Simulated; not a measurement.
Starting geometry of a relaxation of a model of amorphous silicon carbide (Si24C40), as a machine-learned potential (CHGNet) and a short ab initio anneal left it, thermal displacements included (the thermostat lags, so the frame can be far hotter than the set 300 K). It is a model cell: composition and starting density were chosen by hand, and all elements were melted together.

```
C5Si3
1.0
    8.84117     0.00000     0.00000
    0.00000     8.84117     0.00000
    0.00000     0.00000     8.84117
Si C
24 40
Direct
  0.38539   0.57202   0.22430
  0.97999   0.62848   0.63879
  0.79259   0.72754   0.14236
  0.05813   0.03312   0.50851
  0.63572   0.33028   0.01113
  0.46552   0.00455   0.92446
  0.79297   0.99468   0.91563
  0.69180   0.08549   0.51800
  0.20490   0.76040   0.75748
  0.32942   0.44199   0.54634
  0.66281   0.03996   0.19133
  0.70372   0.75764   0.44118
  0.05914   0.63467   0.04516
  0.81012   0.65199   0.86713
  0.45151   0.56335   0.90670
  0.05087   0.56687   0.35378
  0.87441   0.28588   0.68512
  0.92674   0.29893   0.95399
  0.13970   0.98290   0.04240
  0.32574   0.85261   0.29971
  0.26011   0.28231   0.08803
  0.82629   0.44274   0.20614
  0.17047   0.37789   0.79785
  0.45876   0.26449   0.38276
  0.60788   0.83639   0.25116
  0.53451   0.14007   0.63327
  0.23882   0.94819   0.58887
  0.44400   0.42648   0.08619
  0.46148   0.48554   0.39330
  0.92944   0.18575   0.29522
  0.80183   0.26643   0.32367
  0.22496   0.17998   0.27867
  0.49826   0.88724   0.60744
  0.87370   0.07895   0.60777
  0.66589   0.48335   0.85726
  0.03388   0.41921   0.63779
  0.15100   0.80316   0.94073
  0.66866   0.88666   0.59965
  0.92804   0.89637   0.24307
  0.94189   0.08263   0.00065
  0.37211   0.88342   0.50593
  0.67665   0.52619   0.58100
  0.90703   0.05014   0.18026
  0.65262   0.12733   0.97875
  0.91538   0.72304   0.45533
  0.31093   0.54260   0.73831
  0.80032   0.93912   0.70729
  0.10669   0.42364   0.00031
  0.63863   0.19203   0.32819
  0.07031   0.21308   0.38402
  0.60956   0.54395   0.44401
  0.19287   0.67828   0.24675
  0.22008   0.02350   0.24199
  0.68682   0.80346   0.96152
  0.48637   0.75114   0.16844
  0.96900   0.86962   0.40078
  0.70552   0.43992   0.68983
  0.11554   0.38908   0.48390
  0.46590   0.01093   0.71643
  0.26810   0.19139   0.81005
  0.38939   0.22469   0.58365
  0.31673   0.10534   0.67548
  0.52084   0.79449   0.00466
  0.30004   0.12485   0.95371
```

Computed with PBE, scalar-relativistic without spin-orbit coupling (plane waves to 420 eV, PAW). Sampling: one k-point at (1/4, 1/4, 1/4); Fermi-Dirac width 0.05 eV; no spin polarisation. The cell is held.

Neighbours within Si-Si 2.66 Å, Si-C 2.26 Å, C-C 1.83 Å count as bonded.

Q: What does the relaxation do?

A: The energy falls by 172 meV/atom in 11 steps, and the largest force component goes from 6.02 to 0.027 eV/Å. The calculation finished and met its thresholds. Stress components of up to 13.6 GPa stay. Mean coordination at one set of cut-offs (metal atoms count anions alone where O, N, F or Cl are present): Si 4.38 to 4.25, C 3.52 to 3.65. A later run seeded with moments lost them.

Q: How do the atoms move (Å, apart from the cell's own change and a common shift)?

A: 
```
atom     dx     dy     dz
----  -----  -----  -----
C42   -0.14  -0.46   0.03
Si13   0.46   0.01   0.02
C44   -0.26  -0.09   0.30
C57    0.00  -0.27   0.18
C53    0.20  -0.01  -0.22
Si9   -0.17   0.01  -0.24
C60   -0.27  -0.02  -0.12
C28   -0.11   0.08  -0.25
C25    0.23  -0.15   0.04
Si17   0.10   0.02   0.26
C47   -0.13   0.24  -0.03
Si18   0.12  -0.06   0.22
C40    0.07  -0.05   0.24
Si15   0.10   0.14  -0.17
C33   -0.03   0.23  -0.07
C50    0.21   0.08  -0.07
C52    0.05  -0.23  -0.04
C51   -0.08   0.02   0.22
C64   -0.14   0.13  -0.11
Si23   0.02   0.20  -0.07
Si21   0.07   0.17  -0.09
C32    0.18   0.07  -0.08
C34    0.08   0.14   0.13
C49    0.12  -0.04   0.15
C45    0.04  -0.19  -0.03
Si5   -0.08   0.12   0.12
C46    0.01   0.17  -0.09
Si11   0.13  -0.07   0.11
Si12  -0.01  -0.18   0.00
C26   -0.06   0.15   0.08
Si24  -0.11  -0.04  -0.13
Si8    0.04   0.12   0.12
C59   -0.10   0.13   0.05
Si2   -0.13   0.04   0.11
Si16  -0.08  -0.14  -0.07
C62   -0.14  -0.08  -0.03
Si7   -0.15  -0.01  -0.07
Si1    0.14   0.00  -0.07
Si14  -0.07  -0.12   0.07
C43   -0.05  -0.02   0.14
Si3    0.09   0.11   0.03
C38   -0.02   0.06  -0.12
C37    0.12  -0.04  -0.05
C55    0.05   0.09   0.08
Si4   -0.10  -0.04  -0.07
Si19   0.07   0.04  -0.10
C48    0.08   0.00  -0.10
Si6   -0.07  -0.01   0.11
C56   -0.04  -0.10  -0.05
C27   -0.09   0.06   0.04
C63   -0.02  -0.08  -0.09
C58   -0.03  -0.02  -0.10
C35   -0.09  -0.05   0.00
C54    0.08  -0.04   0.03
Si20  -0.05  -0.04  -0.07
Si10  -0.09  -0.01   0.00
C36   -0.05   0.00  -0.07
Si22   0.03   0.02  -0.07
C39    0.01  -0.06   0.04
C30    0.06   0.04   0.02
C31    0.00   0.07  -0.03
C29   -0.02  -0.05   0.01
C41   -0.04   0.03   0.00
C61    0.03  -0.01  -0.01
```
